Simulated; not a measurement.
Data:

End structure of the (10-10) surface of TiB2 in its 1x1 cell (cut with top plane B, bottom plane B), outermost plane spacing 0.88 Å in the ideal cut:

```xyz
12
Lattice="3.0322 0.0000 0.0000 0.0000 3.2231 0.0000 0.0000 0.0000 26.0000" Properties=species:S:1:pos:R:3 pbc="T T T"
B      0.0000     1.6116     8.2485
Ti     1.5161     0.0000     8.9761
B      0.0000     1.6116     9.9353
B      1.5161     1.6116    10.8055
Ti     0.0000     0.0000    11.6868
B      1.5161     1.6116    12.5603
B      0.0000     1.6116    13.4397
Ti     1.5161     0.0000    14.3132
B      0.0000     1.6116    15.1945
B      1.5161     1.6116    16.0647
Ti     0.0000     0.0000    17.0239
B      1.5161     1.6116    17.7515
```

Model: 12-atom slab, B8Ti4, 9.6 Å thick at the start (thin: gaps and levels are the slab's own), 12x12x1 mesh, Fermi-Dirac 0.1 eV, dipole correction, all atoms relaxed; start symmetry kept, larger cells not searched; no spin, no spin-orbit, no U.

Question: Predict the surface energy (mean of both faces) from the program with PBE.

Answer: 297 meV/Å^2

Question: What work function of the top face does PBE give?

Answer: 5.56 eV
